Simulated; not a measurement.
**Carrier properties of MgSe under load (space group P6_3mc)**

Input:

```yaml
crystal:
  lattice:
    - [4.28266, 0.00000, 0.00000]
    - [-2.14133, 3.70890, 0.00000]
    - [0.00000, 0.00000, 6.89906]
  atoms:
    - { symbol: Mg, position: [0.66667, 0.33333, 0.49793] }
    - { symbol: Mg, position: [0.33333, 0.66667, 0.99793] }
    - { symbol: Se, position: [0.66667, 0.33333, 0.87707] }
    - { symbol: Se, position: [0.33333, 0.66667, 0.37707] }
```

Calculation: PBEsol with spin-orbit coupling, rigid bands (plane waves, PAW). Condition of this run: hydrostatic pressure -2 GPa (the target of the relaxation). Cell: cell and atoms relaxed with PBEsol, then loaded as said.

```yaml
band_gap: 2.23 eV
electron conductivity mass (300 K, dilute): 0.197 (x), 0.197 (y), 0.183 (z) mₑ
hole conductivity mass (300 K, dilute): 2.4 (x), 2.4 (y), 0.80 (z) mₑ
effective density of states N_c (300 K): 2.1e18 cm⁻³
effective density of states N_v (300 K): 4.5e19 cm⁻³
density_of_states_mass_electrons: 0.190 mₑ
density_of_states_mass_holes: 1.48 mₑ
Seebeck coefficient, n-type 1e19 cm⁻³, 300 K: -111 μV/K
best n-type power factor at 300 K for τ = 10 fs (best axis; densities from 1e16 to 1e21 cm⁻³ tried, whether or not they can be reached): 1.79 μW/(cm·K²) at 1e19 cm⁻³
Seebeck coefficient, p-type 1e19 cm⁻³, 300 K: 378 μV/K
best p-type power factor at 300 K for τ = 10 fs (best axis; densities from 1e16 to 1e21 cm⁻³ tried, whether or not they can be reached): 8.0 μW/(cm·K²) at 3e20 cm⁻³
```

Rigid bands; masses and Seebeck coefficients take one relaxation time τ for all states and one kind of carrier; polarons and phonon drag are left out.

MgSe under load (space group P6_3mc) is not the form stable at room temperature and pressure; it is a metastable, high-pressure, high- or low-temperature or hypothetical form.
